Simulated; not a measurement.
Start of a relaxation of tetragonal indium (0 0 1) on zinc-blende InSb (0 0 1) (film strained to the substrate, started from cuts of the bulks and a machine-learned relaxation; slabs In4Sb4 and In8, which can lie off the formulas), prepared with a machine-learned potential:

```
CELL_PARAMETERS angstrom
      4.69343     0.00000     0.00336
      0.00000     4.69343     0.01703
      1.18932     0.86937    23.99048
ATOMIC_POSITIONS crystal
  In 0.93677 0.95715 0.25734
  In 0.46373 0.50905 0.11816
  In 0.76343 0.90827 0.53272
  In 0.43533 0.43197 0.39637
  Sb 0.94935 0.47058 0.18878
  Sb 0.57382 0.02166 0.04953
  Sb 0.91944 0.42188 0.46692
  Sb 0.41905 0.94606 0.32683
  In 0.97131 0.37577 0.73850
  In 0.49742 0.87476 0.73703
  In 0.05406 0.89737 0.63775
  In 0.48233 0.39489 0.63663
  In 0.90113 0.31673 0.95820
  In 0.38154 0.80657 0.94435
  In 0.94902 0.86794 0.84666
  In 0.46476 0.35211 0.84769
```

These are PBE (plane waves to 420 eV, PAW) values and carry that method's errors. Scalar-relativistic, without spin–orbit coupling; the runs are not spin-polarised. Its k-point mesh 7×7×1, Fermi–Dirac width 0.05 eV.

Held fixed: cell quantities a, b, gamma; free forces relaxed under 0.04 eV/Å.

What does it relax into, and how much energy is released?

The energy falls by 0.543 eV, and the end has space group P1.

```
CELL_PARAMETERS angstrom
      4.68358     0.00168     0.30390
      0.00284     4.69294    -0.06950
      2.72335     0.42780    23.96506
ATOMIC_POSITIONS crystal
  In 0.96848 0.91099 0.25787
  In 0.59301 0.41299 0.11748
  In 0.69941 0.90660 0.54194
  In 0.34405 0.40865 0.39793
  Sb 0.03035 0.41224 0.18784
  Sb 0.68202 0.91416 0.04403
  Sb 0.77999 0.40764 0.46855
  Sb 0.40453 0.90981 0.32793
  In 0.00950 0.40783 0.73427
  In 0.49846 0.90719 0.74204
  In 0.12042 0.90789 0.62769
  In 0.60273 0.40683 0.63950
  In 0.81667 0.41027 0.94440
  In 0.27322 0.90771 0.96088
  In 0.92207 0.91175 0.84227
  In 0.41756 0.41020 0.84886
```
